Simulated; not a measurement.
Take KBr in the rock salt structure (space group Fm-3m, No. 225; a = 6.5491 Å) as the base.

Computed with Kohn–Sham DFT with the PBEsol functional, run with PAW and 420 eV plane waves, no spin-orbit coupling.

Base values:

| Item | Value |
|---|---|
| Gap character | direct at Γ |
| Band gap | 4.34 eV |
| Electron mass | 0.37 mₑ (at Γ) |
| Hole mass (degenerate bands, along [100]) | 0.54, 3.6, 3.6 mₑ (at Γ) |
| Lattice parameter a | 6.549 Å |

Now apply this change: a hydrostatic pressure of 5 GPa, with the rock salt structure kept.

Question: Estimate the effect on the hole mass, gap character, band gap, electron mass and lattice parameter a.

Answer: The hole mass (degenerate bands, along [100]) changes from 0.54, 3.6, 3.6 mₑ to 0.40, 2.9, 2.9 mₑ (at Γ); the gap character stays direct at Γ; the band gap goes up by 0.58 eV, from 4.34 eV to 4.92 eV; the electron mass changes from 0.37 mₑ (at Γ) to 0.34 mₑ (at Γ); the lattice parameter a shrinks by 0.418 Å (6.549 Å → 6.131 Å).

Load acts through the strain it causes; cell and atoms are relaxed under it. Masses are band curvatures over ±0.01 Å⁻¹ around the edge. Whether these cells are dynamically stable was not tested. No other phases were tried under pressure: real KBr turns to the CsCl structure well below 5 GPa, so the compressed rock salt cell is hypothetical.
